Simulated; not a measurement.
Functionals compared on H on the 1x1 (100) surface of rock-salt TiC (cut with top plane C + Ti), one in a 2x2 cell, started at the site 'bridge C-Ti (span 2.2 Å)', in the program (plane waves, PAW). The structure was relaxed with PBE; the other rows are single points on it, each with its references at the same level. Cutoff 420 eV (500 eV for r2SCAN).

Model: 33-atom slab, 6.6 Å thick at the start under the adsorbate (thin: gaps and levels are the slab's own), 5x5x1 mesh, Fermi-Dirac 0.1 eV, dipole correction, 16 atoms held, the rest relaxed; held to the start's symmetry, so lower structures may exist; no spin, no spin-orbit, no U, no dispersion correction. At the end it is bonded to C. In PBE it is, or lies within 0.03 eV of, the lowest of the starts that converged. These notes are the PBE run's. Adsorption energies are against ½ H2(g). A negative adsorption energy means that the adsorbate is more stable on the surface than in its reference.

| functional | adsorption energy (eV) | work function of the top face (eV) | change of the work function (eV) | rough cost of the single point |
|---|---|---|---|---|
| PBE | -0.47 | 3.76 | -0.69 | – |
| RPBE | -0.32 | 3.61 | -0.68 | about 80 core-seconds (a rough figure) |
| r2SCAN | [?] | [?] | [?] | about 2.5 core-minutes (a rough figure) |

Question: Fill in the missing entries.

Answer: 
- r2SCAN, adsorption energy (eV): -0.51
- r2SCAN, work function of the top face (eV): 3.79
- r2SCAN, change of the work function (eV): -0.73

The program is an electronic-structure code.
